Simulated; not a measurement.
Si(100)-2x1:H with two bare dimers, 5 layers, surface cell 7.7 x 15.3 Å, 2x1x1 k points. Geometries come from PBE-D3(BJ) (plane waves to 420 eV, PAW). The slab states were run without spin polarisation. Static barriers from climbing-image NEB or a saddle search; ends from one prepared geometry each; cell and mesh not converged. The program's default check of the saddle order raised no doubt, which doesn't prove first order.

The reaction: the adsorbed fragment of PH3 loses a further H to the nearest free site, starting from the product of an earlier step (PH3 dissociates at its P-H bond, P on Si and H on Si (intradimer)).

The other functionals are single points on the PBE-D3(BJ) start, top and end, without a dispersion term unless named (r2SCAN at 500 eV).

```json
[
 {"functional": "PBE-D3(BJ)", "barrier (eV)": "1.01", "reaction energy (eV)": "0.79"},
 {"functional": "PBE", "barrier (eV)": "0.98", "reaction energy (eV)": "0.76"},
 {"functional": "RPBE", "barrier (eV)": "(withheld)", "reaction energy (eV)": "(withheld)"},
 {"functional": "PBEsol", "barrier (eV)": "0.94", "reaction energy (eV)": "0.79"},
 {"functional": "LDA", "barrier (eV)": "0.91", "reaction energy (eV)": "0.78"},
 {"functional": "r2SCAN", "barrier (eV)": "1.05", "reaction energy (eV)": "0.76"},
 {"functional": "PBE-D3(BJ), denser k mesh", "barrier (eV)": "0.99", "reaction energy (eV)": "0.78"},
 {"functional": "PBE, unshifted mesh", "barrier (eV)": "0.96", "reaction energy (eV)": "0.71"},
 {"functional": "HSE06, unshifted mesh", "barrier (eV)": "(withheld)", "reaction energy (eV)": "0.94"}
]
```

Problem. Some entries are withheld; supply them.

Solution. 
- RPBE, barrier (eV): 1.02
- RPBE, reaction energy (eV): 0.75
- HSE06, unshifted mesh, barrier (eV): 1.19
